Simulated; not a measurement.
Reference: Au (Fm-3m), PBEsol, DFPT electron-phonon coupling, linearised Boltzmann equation (plane waves, PAW, scalar-relativistic); axes and stresses refer to this cell.

```yaml
crystal:
  lattice:
    - [0.00000, 2.04125, 2.04125]
    - [2.04125, 0.00000, 2.04125]
    - [2.04125, 2.04125, 0.00000]
  atoms:
    - { symbol: Au, position: [0.00000, 0.00000, 0.00000] }
```

* **logarithmic mean phonon energy**: 9.1 meV
* **electron-phonon coupling λ**: 0.169
* **mean free path at 300 K**: 36 nm

Q: Change: spin-orbit coupling switched on. What happens to logarithmic mean phonon energy, electron-phonon coupling λ, mean free path at 300 K?

A: logarithmic mean phonon energy moves little, to 8.9 meV; electron-phonon coupling λ rises to 0.187; mean free path at 300 K decreases to 30 nm.

Metals; harmonic phonons alone scatter; means over directions. The mean free path is weighted by the current that each state carries. Halving the electron mesh moves these values by up to 2 %; q meshes are mostly untested. Spin-orbit coupling is left out unless a row names it.
